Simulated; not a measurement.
BaHfO₃ (Pm-3m, No. 221, 5 atoms in the cell; start mp-998552), treated with PBEsol (PAW).

Run with plane-wave cutoff 520 eV, 8×8×8 k mesh, perturbation theory, scalar-relativistic PAW data made under PBE.

Cell (relaxed at this level):

Space group Pm-3m (No. 221); a = b = c = 4.158 Å, α = β = γ = 90.00°

```json
[
 {"atom": "Ba", "site": "1b", "symmetry": "m-3m", "x": "0.5000", "y": "0.5000", "z": "0.5000"},
 {"atom": "Hf", "site": "1a", "symmetry": "m-3m", "x": "0.0000", "y": "0.0000", "z": "0.0000"},
 {"atom": "O", "site": "3d", "symmetry": "4/mm.m", "x": "0.0000", "y": "0.0000", "z": "0.5000"}
]
```

Estimate the electronic dielectric constant ε∞ and dielectric constant ε0 (ions relaxed) that the calculation returns.


- electronic dielectric constant ε∞ = 4.76
- dielectric constant ε0 (ions relaxed) = 48.0

Note: the relaxation could not lower the start's symmetry, so the cell can be a saddle point above a distorted one.

Spin–orbit coupling is not included.

Computing time: around 30 core-minutes (rough).

A start named mp-… is a Materials Project structure, which need not be a measured phase.
